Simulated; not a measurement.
Start of a relaxation of AlP/MgS (001) superlattice on AlP, mixed-cation interfaces in a 2x1 pattern (MgS held in this type, which need not be the stable form):

```xyz
48
Lattice="7.7903 0.0000 0.0000 0.0000 3.8952 0.0000 0.0000 0.0000 34.0132" Properties=species:S:1:pos:R:3 pbc="T T T"
Mg     0.0000     0.0000    34.0132
Al     3.8952     0.0000     0.0000
P      1.9476     0.0000     1.3769
P      5.8427     0.0000     1.3769
Al     1.9476     1.9476     2.7537
Al     5.8427     1.9476     2.7537
P      0.0000     1.9476     4.1306
P      3.8952     1.9476     4.1306
Al     0.0000     0.0000     5.5075
Al     3.8952     0.0000     5.5075
P      1.9476     0.0000     6.8843
P      5.8427     0.0000     6.8843
Al     1.9476     1.9476     8.2612
Al     5.8427     1.9476     8.2612
P      0.0000     1.9476     9.6380
P      3.8952     1.9476     9.6380
Al     0.0000     0.0000    11.0149
Al     3.8952     0.0000    11.0149
P      1.9476     0.0000    12.3918
P      5.8427     0.0000    12.3918
Al     1.9476     1.9476    13.7686
Al     5.8427     1.9476    13.7686
P      0.0000     1.9476    15.1455
P      3.8952     1.9476    15.1455
Mg     0.0000     0.0000    16.5223
Al     3.8952     0.0000    16.5223
S      1.9476     0.0000    17.9799
S      5.8427     0.0000    17.9799
Mg     1.9476     1.9476    19.4375
Mg     5.8427     1.9476    19.4375
S      0.0000     1.9476    20.8951
S      3.8952     1.9476    20.8951
Mg     0.0000     0.0000    22.3526
Mg     3.8952     0.0000    22.3526
S      1.9476     0.0000    23.8102
S      5.8427     0.0000    23.8102
Mg     1.9476     1.9476    25.2678
Mg     5.8427     1.9476    25.2678
S      0.0000     1.9476    26.7254
S      3.8952     1.9476    26.7254
Mg     0.0000     0.0000    28.1829
Mg     3.8952     0.0000    28.1829
S      1.9476     0.0000    29.6405
S      5.8427     0.0000    29.6405
Mg     1.9476     1.9476    31.0981
Mg     5.8427     1.9476    31.0981
S      0.0000     1.9476    32.5557
S      3.8952     1.9476    32.5557
```

These are PBE (plane waves to 420 eV, PAW) values and carry that method's errors. No spin–orbit coupling. Its k-point mesh 3×6×1, Fermi–Dirac width 0.01 eV.

Held fixed: cell quantities a, b, angles; free forces relaxed under 0.025 eV/Å.

What does it relax into, and how much energy is released?

The energy falls by 0.476 eV, and the end has space group Pmm2, which the start had and the run cannot lower.

```xyz
48
Lattice="7.7903 0.0000 0.0000 0.0000 3.8952 0.0000 0.0000 0.0000 34.3335" Properties=species:S:1:pos:R:3 pbc="T T T"
Mg     0.0000     0.0000    34.2829
Al     3.8952     0.0000     0.2107
P      1.9618     0.0000     1.4635
P      5.8286     0.0000     1.4635
Al     1.9877     1.9476     2.8370
Al     5.8026     1.9476     2.8370
P      0.0000     1.9476     4.1702
P      3.8952     1.9476     4.2544
Al     0.0000     0.0000     5.5584
Al     3.8952     0.0000     5.6210
P      1.9280     0.0000     6.9639
P      5.8624     0.0000     6.9639
Al     1.9303     1.9476     8.3414
Al     5.8601     1.9476     8.3414
P      0.0000     1.9476     9.7440
P      3.8952     1.9476     9.6873
Al     0.0000     0.0000    11.1270
Al     3.8952     0.0000    11.0597
P      1.9829     0.0000    12.4672
P      5.8074     0.0000    12.4672
Al     1.9106     1.9476    13.8435
Al     5.8797     1.9476    13.8435
P      0.0000     1.9476    15.1663
P      3.8952     1.9476    15.2727
Mg     0.0000     0.0000    16.6026
Al     3.8952     0.0000    16.6149
S      2.0659     0.0000    18.0822
S      5.7245     0.0000    18.0822
Mg     2.0120     1.9476    19.5653
Mg     5.7784     1.9476    19.5653
S      0.0000     1.9476    20.9772
S      3.8952     1.9476    21.1140
Mg     0.0000     0.0000    22.4845
Mg     3.8952     0.0000    22.5854
S      1.9154     0.0000    24.0159
S      5.8749     0.0000    24.0159
Mg     1.9206     1.9476    25.5044
Mg     5.8698     1.9476    25.5044
S      0.0000     1.9476    27.0257
S      3.8952     1.9476    26.9457
Mg     0.0000     0.0000    28.5219
Mg     3.8952     0.0000    28.4272
S      1.9950     0.0000    29.9550
S      5.7954     0.0000    29.9550
Mg     1.9739     1.9476    31.4415
Mg     5.8164     1.9476    31.4415
S      0.0000     1.9476    32.7904
S      3.8952     1.9476    33.0667
```
